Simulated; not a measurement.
Starting geometry of a relaxation of a model of amorphous Ti₂₀O₄₁Na₂, as a machine-learned potential (CHGNet) left it. It is a model cell: composition and starting density were chosen by hand, and all elements were melted together.

```
CELL_PARAMETERS angstrom
      9.19687     0.00000     0.00000
      0.00000     9.19687     0.00000
      0.00000     0.00000     9.19687
ATOMIC_POSITIONS crystal
  Ti 0.68283 0.38611 0.39611
  Ti 0.99760 0.19362 0.02955
  Ti 0.64013 0.19379 0.08648
  Ti 0.24288 0.03203 0.23411
  Ti 0.76786 0.53359 0.85450
  Ti 0.02279 0.80574 0.40299
  Ti 0.65253 0.84130 0.22581
  Ti 0.99446 0.44692 0.58024
  Ti 0.13246 0.44897 0.24747
  Ti 0.48847 0.51873 0.08064
  Ti 0.27823 0.21555 0.87656
  Ti 0.25579 0.25677 0.49402
  Ti 0.73063 0.74302 0.57612
  Ti 0.33289 0.90732 0.63971
  Ti 0.00525 0.75828 0.07573
  Ti 0.55244 0.08890 0.45305
  Ti 0.26050 0.60257 0.82663
  Ti 0.43378 0.87981 0.97002
  Ti 0.79638 0.96525 0.88113
  Ti 0.92929 0.17132 0.39261
  O  0.32995 0.41793 0.89294
  O  0.87228 0.64818 0.97739
  O  0.16194 0.71020 0.96328
  O  0.83994 0.80852 0.22829
  O  0.51464 0.99048 0.62667
  O  0.61372 0.36415 0.20318
  O  0.63964 0.89723 0.99701
  O  0.48006 0.15623 0.98385
  O  0.02445 0.37855 0.09026
  O  0.20331 0.45187 0.45259
  O  0.36525 0.71618 0.68395
  O  0.86616 0.16066 0.19988
  O  0.84451 0.42119 0.70775
  O  0.43610 0.67983 0.95680
  O  0.73290 0.19535 0.48273
  O  0.62462 0.42971 0.94383
  O  0.13862 0.21409 0.31514
  O  0.57199 0.65557 0.19804
  O  0.11318 0.54176 0.71414
  O  0.78780 0.16382 0.93268
  O  0.38661 0.90282 0.15663
  O  0.20066 0.13187 0.06465
  O  0.62616 0.84658 0.42981
  O  0.63283 0.54563 0.49049
  O  0.66335 0.65587 0.74520
  O  0.30338 0.96815 0.83277
  O  0.18437 0.82793 0.50704
  O  0.33352 0.05405 0.42654
  O  0.31995 0.47387 0.18356
  O  0.89335 0.40236 0.38851
  O  0.06600 0.63698 0.25094
  O  0.96566 0.94288 0.97532
  O  0.05170 0.25060 0.56599
  O  0.48114 0.28394 0.45672
  O  0.79973 0.89449 0.70000
  O  0.32193 0.21894 0.68028
  O  0.08185 0.22292 0.84911
  O  0.10439 0.90124 0.22547
  O  0.60297 0.05934 0.24667
  O  0.94139 0.98410 0.44810
  O  0.91003 0.67111 0.51917
  Na 0.39373 0.62727 0.42351
  Na 0.52642 0.38323 0.70136
```

The numbers are results of PBE, scalar-relativistic without spin-orbit coupling (plane waves to 420 eV, PAW), not measurements. Sampling: the zone centre alone; Fermi-Dirac width 0.02 eV; no spin polarisation. The cell may change its shape at fixed volume.

Bonds are counted up to Ti-Ti 3.12 Å, Ti-O 2.56 Å, Ti-Na 3.39 Å, O-O 1.58 Å, O-Na 2.78 Å, Na-Na 3.65 Å. Two cations that share two anions don't count as bonded, nor two that share one unless they lie closer than Ti-Ti 3.04 Å, Ti-Na 3.30 Å, Na-Na 3.55 Å.

What does the relaxation do?

The energy falls by 30 meV/atom in 49 steps, and the largest force component goes from 0.39 to 0.023 eV/Å. The run converged. Stress components of up to 2.3 GPa stay. Mean coordination at one set of cut-offs (metal atoms count anions alone where O, N, F or Cl are present): Ti 5.35 to 5.35, O 2.88 to 2.88, Na 5.50 to 5.50.

How do the atoms move (Å, apart from the cell's own change and a common shift)?


```tsv
atom	dx	dy	dz
Na63	3.10	-1.85	-0.08
O56	-0.61	-0.67	-0.26
O48	0.08	0.39	-0.50
Ti19	0.03	-0.60	0.18
O43	0.43	0.31	0.04
O25	-0.29	-0.26	-0.36
O21	-0.17	-0.26	-0.43
Ti11	-0.40	-0.21	-0.27
O45	-0.05	0.40	0.24
Ti8	-0.27	0.32	0.11
O30	0.34	0.03	-0.25
O54	0.13	0.07	0.37
O50	-0.34	0.16	0.13
O53	-0.11	0.32	-0.18
O44	-0.03	0.35	0.15
O57	-0.33	-0.10	-0.11
Ti20	-0.18	0.27	-0.14
Ti1	-0.26	0.10	0.21
O49	0.04	-0.15	-0.31
O38	-0.13	0.16	0.28
O36	0.09	-0.03	0.32
Na62	0.01	0.19	0.27
O22	-0.09	0.25	-0.19
O23	-0.09	-0.28	0.14
O27	0.07	-0.12	0.27
Ti5	-0.28	0.10	0.04
Ti4	-0.06	0.15	-0.24
O28	0.16	-0.22	0.10
O55	0.09	0.24	0.12
O37	-0.21	0.12	-0.11
O26	-0.13	0.02	0.23
Ti9	0.18	-0.05	-0.18
O31	-0.19	-0.08	0.14
O33	-0.18	0.15	0.07
Ti12	-0.21	0.02	-0.13
O42	-0.08	0.14	-0.18
Ti7	0.22	0.05	0.09
O41	-0.20	0.01	-0.13
Ti2	-0.19	-0.06	-0.09
O60	0.11	0.19	0.00
O61	-0.02	0.20	0.07
O40	-0.01	-0.21	0.05
Ti14	-0.19	0.05	0.07
O24	0.13	-0.16	0.02
Ti10	0.06	0.06	0.18
Ti18	0.10	0.14	0.09
Ti13	-0.01	0.17	0.05
O39	-0.11	0.13	-0.04
O46	0.05	-0.03	0.14
O52	0.07	-0.03	0.13
Ti15	0.10	-0.07	0.09
O32	-0.12	0.05	-0.06
Ti6	0.00	0.14	-0.02
Ti16	-0.07	0.00	-0.11
O51	0.10	-0.02	0.07
O47	0.05	0.08	-0.07
O34	-0.01	-0.09	0.06
O29	-0.09	0.04	-0.04
O58	-0.05	0.09	0.01
Ti17	-0.01	-0.09	0.04
O35	-0.03	-0.03	-0.09
Ti3	0.09	0.04	0.00
O59	-0.05	0.00	0.02
```
